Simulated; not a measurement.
## Response to strain in SiC

Base system: SiC in the wurtzite structure (space group P6_3mc, No. 186).

```
CELL_PARAMETERS angstrom
      3.09195     0.00000     0.00000
     -1.54598     2.67771     0.00000
      0.00000     0.00000     5.07427
ATOMIC_POSITIONS crystal
  Si 0.33333 0.66667 0.99958
  Si 0.66667 0.33333 0.49958
  C  0.33333 0.66667 0.37542
  C  0.66667 0.33333 0.87542
```

Cartesian axes are those of the cell as printed.

Strains are applied to the cell and any free atomic positions relax.

Computed with PBE/PAW, scalar-relativistic without spin-orbit coupling.

```csv
case,shortest interatomic distance,band gap,electron mass
base,3.577 bohr,2.31 eV,"0.27 mₑ along c, 0.44 mₑ across (at K)"
tensor shear ε_xz = +1.00 %,3.567 bohr,[?],"0.27 mₑ along z, 0.44 mₑ across (off the special points)"
tensor shear ε_xz = +1.67 %,3.561 bohr,[?],"0.26 mₑ along z, 0.44 mₑ across (off the special points)"
tensor shear ε_xz = +2.00 %,3.558 bohr,2.20 eV,"0.26 mₑ along z, 0.44 mₑ across (off the special points)"
tensor shear ε_xz = +0.33 %,3.574 bohr,2.30 eV,"0.26 mₑ along z, 0.44 mₑ across (off the special points)"
tensor shear ε_xz = +1.33 %,3.564 bohr,2.25 eV,"0.27 mₑ along z, 0.45 mₑ across (off the special points)"
tensor shear ε_xz = +0.67 %,[?],[?],"0.26 mₑ along z, 0.44 mₑ across (off the special points)"
```

Question: Some entries are withheld; estimate them.

Answer: 
- tensor shear ε_xz = +1.00 %, band gap: 2.27 eV
- tensor shear ε_xz = +1.67 %, band gap: 2.23 eV
- tensor shear ε_xz = +0.67 %, shortest interatomic distance: 3.570 bohr
- tensor shear ε_xz = +0.67 %, band gap: 2.29 eV

Masses are band curvatures over ±0.01 Å⁻¹ around the edge. Stability against distortions was not tested. Labels are those of the standard path for the cell's own space group.
